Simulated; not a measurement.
# Energy of ZrGe (space group No. 225) less that of ZrGe (space group No. 62), by level of theory

No measured value is used here. The No. 225 phase is a hypothetical rocksalt cell, and the No. 62 phase has the FeB structure.

Problem. Put these levels in order of the energy of ZrGe (space group No. 225) less that of ZrGe (space group No. 62) that they give for ZrGe, smallest first: PBE, PBE-D3(BJ), PBEsol.

Solution. PBE (63 meV/atom), PBEsol (94 meV/atom), PBE-D3(BJ) (100 meV/atom)

Each level is taken at its own relaxed cell. The program's density-functional and Hartree–Fock values are scalar-relativistic unless marked +SOC, with PAW data made under PBE.
